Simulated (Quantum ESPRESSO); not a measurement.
**Convergence series on AsO2 (Pnma, 24 atoms in the cell)**

```
CELL_PARAMETERS angstrom
      8.61477     0.00000     0.00000
      0.00000     5.26351     0.00000
      0.00000     0.00000     7.29484
ATOMIC_POSITIONS crystal
  As 0.76593 0.25000 0.69932
  As 0.23407 0.75000 0.30068
  As 0.73407 0.75000 0.19932
  As 0.26593 0.25000 0.80068
  As 0.57412 0.25000 0.33007
  As 0.42588 0.75000 0.66993
  As 0.92588 0.75000 0.83007
  As 0.07412 0.25000 0.16993
  O  0.40903 0.25000 0.44274
  O  0.59097 0.75000 0.55726
  O  0.09097 0.75000 0.94274
  O  0.90903 0.25000 0.05726
  O  0.74795 0.25000 0.44924
  O  0.25205 0.75000 0.55076
  O  0.75205 0.75000 0.94924
  O  0.24795 0.25000 0.05076
  O  0.08811 0.99574 0.31793
  O  0.91189 0.00426 0.68207
  O  0.41189 0.00426 0.81793
  O  0.58811 0.99574 0.18207
  O  0.58811 0.50426 0.18207
  O  0.41189 0.49574 0.81793
  O  0.91189 0.49574 0.68207
  O  0.08811 0.50426 0.31793
```

Level of theory: LDA (PZ), GBRV 1.5 ultrasoft (LDA) pseudopotentials (plane waves; Quantum ESPRESSO 7.5).

The starting cell comes from a database of computed structures (which also holds hypothetical and non-ambient phases and stackings), without a prior relaxation at this level.

Held fixed: occupations = smearing; smearing = gaussian; degauss = 0.000734986 Ry; potentials = {As: as_lda_v1.uspp.F.UPF, O: o_lda_v1.2.uspp.F.UPF}; K_POINTS = automatic 3 5 4 0 0 0; conv_thr = 1e-09 Ry. Moved along with it: ecutrho.

ΔF is the free energy per atom less that of the last row (60 Ry).

The series runs over ecutwfc = 16 Ry; 20 Ry; 24 Ry; 28 Ry; 32 Ry; 36 Ry; 40 Ry; 46 Ry; 52 Ry; 60 Ry.

### Question
From which setting on does the largest force stay within 0.02 eV/Å of the last one?

### Answer
From ecutwfc = 52 Ry on; the one before it is off by 0.029 eV/Å. Only the last setting checks this, so the series should go further.

```json
[
 {"ecutwfc": "16 Ry", "ΔF (meV/atom)": "5866.9", "pressure (GPa)": "-174.19", "largest force (eV/Å)": "2.214", "gap on the mesh (eV)": "3.358", "plane waves": "2434", "iterations": "11"},
 {"ecutwfc": "20 Ry", "ΔF (meV/atom)": "2066.1", "pressure (GPa)": "-84.31", "largest force (eV/Å)": "1.126", "gap on the mesh (eV)": "3.588", "plane waves": "3400", "iterations": "11"},
 {"ecutwfc": "24 Ry", "ΔF (meV/atom)": "673.1", "pressure (GPa)": "-34.76", "largest force (eV/Å)": "0.917", "gap on the mesh (eV)": "3.672", "plane waves": "4459", "iterations": "12"},
 {"ecutwfc": "28 Ry", "ΔF (meV/atom)": "191.3", "pressure (GPa)": "-11.50", "largest force (eV/Å)": "0.832", "gap on the mesh (eV)": "3.710", "plane waves": "5616", "iterations": "12"},
 {"ecutwfc": "32 Ry", "ΔF (meV/atom)": "49.8", "pressure (GPa)": "-2.12", "largest force (eV/Å)": "0.757", "gap on the mesh (eV)": "3.715", "plane waves": "6844", "iterations": "12"},
 {"ecutwfc": "36 Ry", "ΔF (meV/atom)": "17.3", "pressure (GPa)": "1.02", "largest force (eV/Å)": "0.747", "gap on the mesh (eV)": "3.716", "plane waves": "8187", "iterations": "12"},
 {"ecutwfc": "40 Ry", "ΔF (meV/atom)": "12.3", "pressure (GPa)": "1.69", "largest force (eV/Å)": "0.747", "gap on the mesh (eV)": "3.716", "plane waves": "9560", "iterations": "12"},
 {"ecutwfc": "46 Ry", "ΔF (meV/atom)": "9.5", "pressure (GPa)": "1.49", "largest force (eV/Å)": "0.736", "gap on the mesh (eV)": "3.716", "plane waves": "11786", "iterations": "12"},
 {"ecutwfc": "52 Ry", "ΔF (meV/atom)": "4.6", "pressure (GPa)": "1.33", "largest force (eV/Å)": "0.723", "gap on the mesh (eV)": "3.716", "plane waves": "14173", "iterations": "13"},
 {"ecutwfc": "60 Ry", "ΔF (meV/atom)": "0.00", "pressure (GPa)": "1.44", "largest force (eV/Å)": "0.707", "gap on the mesh (eV)": "3.715", "plane waves": "17549", "iterations": "14"}
]
```

Gaps are taken between levels on the mesh.
